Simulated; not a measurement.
InP (R3m), r2SCAN with spin-orbit coupling, rigid bands run with an electronic-structure code: Condition of this run: uniaxial stress along [111] of 2 GPa (compression positive) (the target of the relaxation). band gap 0.97 eV, N_c = 5.96e17 cm⁻³ and N_v = 9.64e18 cm⁻³ at 300 K, direction-averaged conductivity masses of 0.0870 mₑ (electrons) and 0.353 mₑ (holes). Take k_BT = 0.02585 eV.

Q: What thermal injection velocity √(2k_BT/πm) limits a ballistic channel?

A: 1.82e7 cm/s for electrons and 9.06e6 cm/s for holes, a ratio of √(m_h/m_e) = 2.01, for dilute carriers.

Q: Find the intrinsic carrier density and the intrinsic Fermi level.

A: n_i = √(N_c N_v) exp(−E_g/2k_BT) = 2.40e18 × exp(−18.76) = 1.7e10 cm⁻³. The level lies (k_BT/2) ln(N_v/N_c) = 36 meV from mid-gap (positive towards the conduction band). Each 0.1 eV added to the gap lowers n_i by a factor of 6.9.

Q: A film of it is 8 nm thick. Estimate the confinement energies in an infinite well.

A: ħ²π²/(2m t²) = 0.376 eV·nm²/(m/mₑ × t²) gives 67.5 meV for electrons and 16.6 meV for holes, so the gap would widen to about 1.05 eV. Finite barriers and nonparabolic bands lower this, and with several valleys or bands the heaviest mass along the normal sets the lowest level, not this average.

Rigid, parabolic bands with the computed gap, which r2SCAN puts too low, so the real n_i is far smaller; masses take one relaxation time for all states. Under this stress holes are much lighter along [111] than across it, so their injection velocity and confinement energy depend strongly on direction, and the values here are only for the average mass.
